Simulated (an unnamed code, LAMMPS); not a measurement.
# Σ101 (10 1 0) [001] symmetric tilt, annealed from start 1, in Si (diamond structure)

Cell 54.97 × 16.41 × 26.19 Å, Si1140, 1140 atoms. Prepared with modified Tersoff potential of Kumagai et al. (Si.tersoff.mod) run with LAMMPS: 40 ps at 1250 K, cooling over 40 ps and minimisation with the cell free along the normal, at the potential's lattice parameter; then scaled to the PBE one. 

That structure was relaxed on with PBE, support functions at accuracy medium on the grid of 420 eV in the unnamed code. Basis: localised support functions (accuracy medium) on a full density matrix. k-points: zone centre alone; occupations: Fermi-Dirac, 0.020 eV; spin polarisation not allowed. Scalar-relativistic, no spin-orbit coupling.

The relaxation was stopped after a set number of steps, with force components up to 0.480 eV/Å left.

Problem. What does DFT change in the classical structure?

Solution. The energy falls by 7.2 meV an atom over 14 steps; atoms move by 0.100 Å root mean square, 0.69 Å at most.
```
quantity                                                     classical minimum  after DFT steps
-----------------------------------------------------------  -----------------  ---------------
3-fold atoms (%)                                                           0.2              1.0
4-fold atoms (%)                                                          96.8             97.4
5-fold atoms (%)                                                           3.0              1.7
6-fold atoms (%)                                                           0.1              0.0
spread of bond angles (°)                                                  8.6              7.8
energy over the crystal(s), each by its own level (eV/atom)              0.103            0.093
```
